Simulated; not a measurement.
Consider Pd vacancy in fcc Pd, neutral cell. The step: a nearby Pd atom hops onto the vacant site; the atom moves 2.69 Å along (0.00, 0.48, -0.48) of the unit cell; the moving atom starts with neighbours 4 Pd at 2.74, 2 Pd at 2.79, 4 Pd at 2.80, Pd at 2.83 Å and ends with 4 Pd at 2.75, 2 Pd at 2.79, 4 Pd at 2.80, Pd at 2.83 Å. A PBE band (plane-wave PAW, a 2×2×2 k-point mesh shifted by half a step, 32 host sites, 17 SCF runs with any check of the saddle's order, static, no finite-size correction) gives a forward barrier of 1.05 eV. The saddle point's order was not checked, and it lies on a symmetry element of the cell, where a band can be held. Forms of the defect that were not tried may lie lower.

Single points at the band's start and saddle point can refine it. Rough cost of one point, in units of the band's mean SCF on the same machine:

```csv
Level,Cost of one point
"PBE, a 4×4×4 k-point mesh shifted by half a step",about 7
"r2SCAN at 500 eV, a 2×2×2 k-point mesh shifted by half a step",about 3
```

Which of these move the barrier by more than 0.1 eV, and how far does each move it?

Not one does. PBE, a 4×4×4 k-point mesh shifted by half a step: -0.06 eV; r2SCAN at 500 eV, a 2×2×2 k-point mesh shifted by half a step: -0.08 eV. Each functional is compared with PBE at the same k-points.

The program is a quantum-chemistry and plane-wave code.
